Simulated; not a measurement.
A computed series for PbS: response to strain

The reference is PbS (space group Cmcm, No. 63; a cell from a computed database, its experimental status unchecked; a molecular crystal).

```xyz
4
Lattice="2.0557 -5.8131 0.0000 2.0557 5.8131 0.0000 0.0000 0.0000 4.2692" Properties=species:S:1:pos:R:3 pbc="T T T"
Pb     2.0557    -4.3385     3.2019
Pb     2.0557     4.3385     1.0673
S      2.0557    -1.6341     3.2019
S      2.0557     1.6341     1.0673
```

Strains are applied to the cell and any free atomic positions relax.

All numbers come from DFT with PBE-D3(BJ), PAW potentials and a 420 eV plane-wave cutoff, spin-orbit coupling left out, earlier PAW set.

Notes on the quantities. pressure: mean of the normal stresses, compression positive.

```tsv
isotropic strain (%)	pressure (GPa)
-1.83	2.8
-1	1.4
0	0.0
0.43	?
1.31	-1.5
3.71	-3.0
5.4	-2.2
```

Question: Fit P = P₀ − Bδ + Cδ² with δ = (1 + ε)³ − 1 to the rows shown and predict the withheld row.

Answer: Least squares on the printed values gives P₀ = -0.1 GPa, B = 45.0 GPa (at held cell shape), C = 188 GPa (largest residual 0.2 GPa); this predicts -0.6 GPa, and the run gives -0.5 GPa, in agreement.

Whether these cells are dynamically stable was not tested. The D3 term's C6 switches between coordination references near this geometry, which can add small steps to energies. This is not the structure that PbS has at room temperature and ambient pressure.
